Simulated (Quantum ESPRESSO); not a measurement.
Quantum ESPRESSO run on a (001) slab of NaF (cut from a parent of space group no. 225; 8 atoms in the cell): self-consistent single point.

Method of the run: PBE, GBRV 1.5 ultrasoft (PBE) pseudopotentials (plane waves; Quantum ESPRESSO).

The change in words: vacuum of 10 angstrom (first run: 14 Å); tstress: true → default; tefield: default → true; dipfield: default → true; edir: default → 3; emaxpos: default → 0.97; eopreg: default → 0.05; and 1 further keys. Reference geometry:
```yaml
crystal:
  lattice:
    - [3.28373, 0.00000, 0.00000]
    - [-3.28373, 3.28373, 0.00000]
    - [0.00000, 0.00000, 20.96580]
  atoms:
    - { symbol: F, position: [0.00000, 0.50000, 0.44463] }
    - { symbol: F, position: [0.00000, 0.00000, 0.33388] }
    - { symbol: F, position: [0.00000, 0.50000, 0.66612] }
    - { symbol: F, position: [0.00000, 0.00000, 0.55537] }
    - { symbol: Na, position: [0.00000, 0.00000, 0.44463] }
    - { symbol: Na, position: [0.00000, 0.50000, 0.33388] }
    - { symbol: Na, position: [0.00000, 0.00000, 0.66612] }
    - { symbol: Na, position: [0.00000, 0.50000, 0.55537] }
```

Reference input (self-consistent single point, DFT, PBE, plane waves, GBRV 1.5 ultrasoft (PBE) pseudopotentials): ecutwfc = 40 Ry; ecutrho = 200 Ry; occupations = smearing; smearing = fermi-dirac; degauss = 0.000734986 Ry; mixing_mode = local-TF; potentials = {F: f_pbe_v1.4.uspp.F.UPF, Na: na_pbe_v1.5.uspp.F.UPF}; K_POINTS = automatic 5 5 1 0 0 0; conv_thr = 1e-10 Ry; mixing_beta = 0.3. This run's input differs from it in these lines:

```diff
@@ -6,3 +6,4 @@
    tprnfor = .true.
-   tstress = .true.
+   tefield = .true.
+   dipfield = .true.
 /
@@ -18,2 +19,6 @@
    degauss = 0.000734986
+   edir = 3
+   emaxpos = 0.970
+   eopreg = 0.05
+   eamp = 0.0
 /
@@ -28,10 +33,10 @@
 ATOMIC_POSITIONS {crystal}
-F     0.000000000    0.500000000    0.444627000
-F     0.000000000    0.000000000    0.333877000
-F     0.000000000    0.500000000    0.666123000
-F     0.000000000    0.000000000    0.555373000
-Na    0.000000000    0.000000000    0.444627000
-Na    0.000000000    0.500000000    0.333877000
-Na    0.000000000    0.000000000    0.666123000
-Na    0.000000000    0.500000000    0.555373000
+F     0.000000000    0.500000000    0.431571500
+F     0.000000000    0.000000000    0.294710000
+F     0.000000000    0.500000000    0.705290000
+F     0.000000000    0.000000000    0.568428500
+Na    0.000000000    0.000000000    0.431571500
+Na    0.000000000    0.500000000    0.294710000
+Na    0.000000000    0.000000000    0.705290000
+Na    0.000000000    0.500000000    0.568428500
 K_POINTS {automatic}
@@ -41,3 +46,3 @@
   -1.000000000     1.000000000     0.000000000
-   0.000000000     0.000000000     6.384760178
+   0.000000000     0.000000000     5.166632052
```

Output, abridged:

```
     Self-consistent Calculation

     iteration #  1     ecut=    40.00 Ry     beta= 0.30

---- Real-time Memory Report at c_bands before calling an iterative solver
           148 MiB given to the printing process from OS
            83 MiB allocation reported by mallinfo(arena+hblkhd)
------------------

     Adding external electric field

     Computed dipole along edir(3) :
        Elec. dipole          0.1044 Ry au,          0.2653 Debye
        Ion. dipole           0.1044 Ry au,          0.2654 Debye
        Dipole                0.0069 Ry au,          0.0176 Debye
        Dipole field          0.0001 Ry au,

   [... lines left out ...]
           227 MiB given to the printing process from OS
           120 MiB allocation reported by mallinfo(arena+hblkhd)
------------------

     negative rho (up, down):  7.170E-05 0.000E+00

     Adding external electric field

     Computed dipole along edir(3) :
        Elec. dipole          0.1044 Ry au,          0.2654 Debye
        Ion. dipole           0.1044 Ry au,          0.2654 Debye
        Dipole                0.0000 Ry au,          0.0000 Debye
        Dipole field          0.0000 Ry au,

        Potential amp.       -0.0000 Ry
        Total length         30.4577 bohr
     End of self-consistent calculation

     the Fermi energy is     2.6171 ev

!    total energy              =    -576.78192008 Ry
     estimated scf accuracy    <          4.6E-11 Ry
     smearing contrib. (-TS)   =      -0.00000000 Ry
     internal energy E=F+TS    =    -576.78192008 Ry

     electric field correction =       0.00000000 Ry

     convergence has been achieved in  30 iterations

     Forces acting on atoms (cartesian axes, Ry/au):

     atom    1 type  1   force =     0.00000000    0.00000000   -0.00058954
     atom    2 type  1   force =     0.00000000    0.00000000   -0.00575276
     atom    3 type  1   force =     0.00000000    0.00000000    0.00575216
     atom    4 type  1   force =     0.00000000   -0.00000000    0.00059005
     atom    5 type  2   force =    -0.00000000    0.00000000   -0.00012646
     atom    6 type  2   force =     0.00000000   -0.00000000    0.00026037
     atom    7 type  2   force =    -0.00000000   -0.00000000   -0.00026045
     atom    8 type  2   force =    -0.00000000   -0.00000000    0.00012663

     Total force =     0.008188     Total SCF correction =     0.000027

   JOB DONE.
```

The run converged in 30 iterations. Against the reference run the free energy hardly moves (within 1 meV/atom), the largest force hardly changes (0.149 to 0.148 eV/Å) and the gap on the mesh goes from 5.578 to 5.506 eV.

The starting cell has typed, rounded lattice constants, without a prior relaxation at this level. The slab is cut from that crystal, and its faces are unrelaxed. Its lattice was rescaled by up to half a per cent. Spin polarisation is off, though cut faces can carry moments; a gap of a slab can lie between surface states.

Cost on one core of a shared machine: roughly 3 min.
